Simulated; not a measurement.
Base system: Na₃Sb (space group P6_3/mmc, No. 194).

```xyz
8
Lattice="5.3122 0.0000 0.0000 -2.6561 4.6005 0.0000 0.0000 0.0000 9.4529" Properties=species:S:1:pos:R:3 pbc="T T T"
Sb     0.0000     3.0670     2.3632
Sb     2.6561     1.5335     7.0896
Na     0.0000     0.0000     2.3632
Na     0.0000     0.0000     7.0896
Na     0.0000     3.0670     5.5057
Na     2.6561     1.5335     0.7792
Na     0.0000     3.0670     8.6736
Na     2.6561     1.5335     3.9472
```

Cartesian axes are those of the cell as printed.

All numbers come from PBEsol, no spin-orbit coupling.

Modification: uniaxial strain ε_zz = +1.50 %, all other strain components held at zero, atoms relaxed at fixed cell.

Q: Predict the stress tensor and what it implies for the stiffness.

A: Stress of the strained cell less that of the base (GPa, compression positive):
```
  -0.07    0.00    0.00
   0.00   -0.07    0.00
   0.00    0.00   -0.68
```

Then −Δσ_ii/ε with ε = 0.0150 gives secant stiffness values (nonlinear terms included at this strain): C33 ≈ 45 GPa.

Stability against distortions was not tested.
